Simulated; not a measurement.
Subject: the energy of configuration A over configuration B. The value is E(A) − E(B).

Cell A: a layer of C (graphite, P6₃/mmc), 33 atoms, hexagonal cell of 9.86 Å (84.2 Å²), symmetry P3m1 within 0.02 Å, 2.0 Å thick under 16 Å of vacuum, in-plane vectors held at the crystal's; planes from bottom to top: C32 | Rh, its two faces unlike (dipole correction applied); added, foreign or displaced atoms, above the top plane: Rh bound to 4 C at 2.01–2.42 Å; spin state with PBE: net moment 0.6 μB a cell, k-point mesh 3×3×1.
```yaml
crystal:
  lattice:
    - [9.85996, 0.00000, 0.00000]
    - [-4.92998, 8.53898, 0.00000]
    - [0.00000, 0.00000, 17.88379]
  atoms:
    - { symbol: C, position: [0.00011, 0.00019, 0.44745] }
    - { symbol: C, position: [0.08316, 0.16684, 0.44651] }
    - { symbol: C, position: [0.00006, 0.24994, 0.44510] }
    - { symbol: C, position: [0.08329, 0.41665, 0.44488] }
    - { symbol: C, position: [0.00006, 0.50012, 0.44510] }
    - { symbol: C, position: [0.08316, 0.66633, 0.44651] }
    - { symbol: C, position: [0.00011, 0.74992, 0.44745] }
    - { symbol: C, position: [0.08344, 0.91672, 0.44787] }
    - { symbol: C, position: [0.25000, 0.00000, 0.44786] }
    - { symbol: C, position: [0.33328, 0.16656, 0.44787] }
    - { symbol: C, position: [0.24981, 0.24989, 0.44745] }
    - { symbol: C, position: [0.33208, 0.41575, 0.44776] }
    - { symbol: C, position: [0.24921, 0.49960, 0.44597] }
    - { symbol: C, position: [0.33208, 0.66633, 0.44776] }
    - { symbol: C, position: [0.24981, 0.74992, 0.44745] }
    - { symbol: C, position: [0.33328, 0.91672, 0.44787] }
    - { symbol: C, position: [0.50008, 0.00019, 0.44745] }
    - { symbol: C, position: [0.58367, 0.16684, 0.44651] }
    - { symbol: C, position: [0.50008, 0.24989, 0.44745] }
    - { symbol: C, position: [0.58367, 0.41575, 0.44776] }
    - { symbol: C, position: [0.49929, 0.49857, 0.45025] }
    - { symbol: C, position: [0.58333, 0.66667, 0.44713] }
    - { symbol: C, position: [0.49929, 0.75071, 0.45025] }
    - { symbol: C, position: [0.58367, 0.91792, 0.44776] }
    - { symbol: C, position: [0.75040, 0.00079, 0.44597] }
    - { symbol: C, position: [0.83335, 0.16671, 0.44488] }
    - { symbol: C, position: [0.74988, 0.24994, 0.44510] }
    - { symbol: C, position: [0.83335, 0.41665, 0.44488] }
    - { symbol: C, position: [0.75040, 0.49960, 0.44597] }
    - { symbol: C, position: [0.83425, 0.66633, 0.44776] }
    - { symbol: C, position: [0.75143, 0.75071, 0.45025] }
    - { symbol: C, position: [0.83425, 0.91792, 0.44776] }
    - { symbol: Rh, position: [0.58333, 0.66667, 0.55929] }
```

Cell B: a layer of C (graphite, P6₃/mmc), 33 atoms, hexagonal cell of 9.86 Å (84.2 Å²), symmetry P6mm within 0.02 Å, 1.8 Å thick under 16 Å of vacuum, in-plane vectors held at the crystal's; planes from bottom to top: C32 | Rh, its two faces unlike (dipole correction applied); added, foreign or displaced atoms, above the top plane: Rh bound to 6 C at 2.29 Å; spin state with PBE: net moment 0.6 μB a cell, k-point mesh 3×3×1.
```
RhC32
1.0
    9.85996     0.00000     0.00000
   -4.92998     8.53898     0.00000
    0.00000     0.00000    17.42612
C Rh
32 1
Cartesian
  0.00104   0.00251   7.99097
  0.00025   1.42302   7.99113
 -1.23250   2.13474   7.99149
 -1.23250   3.55819   7.99113
 -2.46229   4.26914   7.99097
 -2.46229   5.69300   7.99097
 -3.68583   6.41096   7.99093
 -3.69583   7.82956   7.99097
  2.46474   0.00014   7.99113
  2.46395   1.42065   7.99097
  1.23084   2.13258   7.99097
  1.22084   3.55118   7.99093
 -0.00270   4.26914   7.99097
 -0.00270   5.69300   7.99097
 -1.23250   6.40395   7.99113
 -1.23250   7.82740   7.99149
  4.93023   0.00014   7.99113
  4.93102   1.42065   7.99097
  3.69749   2.12128   7.99093
  3.69749   3.54469   7.98310
  2.45354   4.26288   7.98310
  2.45354   5.69926   7.98310
  1.22084   6.41096   7.99093
  1.23084   7.82956   7.99097
  7.39393   0.00251   7.99097
  7.39472   1.42302   7.99113
  6.16413   2.13258   7.99097
  6.17413   3.55118   7.99093
  4.94143   4.26288   7.98310
  4.94143   5.69926   7.98310
  3.69749   6.41745   7.98310
  3.69749   7.84086   7.99093
  3.69749   4.98107   9.76044
```

All numbers come from an electronic-structure code, plane waves with PAW, the program's default PAW set, cutoff 420 eV, 500 eV for r2SCAN. The structures are at rest with PBE+D3(BJ), within the held lattices; other levels are single points on them. Neutral cells; Fermi-Dirac smearing of at most 0.05 eV in the solids, energies taken to zero width. The lattices are those relaxed with PBE+D3(BJ), so at other levels the solids can be strained, which adds to the spread. Larger cells are relaxed from a start prepared with the learned potential CHGNet, on a coarser mesh till forces fall under 0.03 eV/Å, which some starts already meet. A dispersion term (D3(BJ), or D4 for r2SCAN) was computed beside these levels and is taken off wherever the name lacks it. No zero-point or thermal terms. Cells are local rest points, mostly with their start's symmetry. No search over spin orders was made beyond those shown. No correction for cell size. Cell A has symmetry P3m1 within 0.02 Å and got no random move, so less symmetric positions, which may lie lower, weren't tried. Cell B has symmetry P6mm within 0.02 Å and got no random move, so less symmetric positions, which may lie lower, weren't tried.

Problem. What is the computed value (r2SCAN)?

Solution. 0.25 eV for A less B, so B lies lower.

Problem. How does the value move with the functional?

Solution. 
| Level | value (eV) | less r2SCAN |
|---|---|---|
| PBE | 0.25 | 0.00 |
| r2SCAN+D4 | 0.26 | 0.01 |

The levels shown span only 0.01 eV, too little to tell them apart.
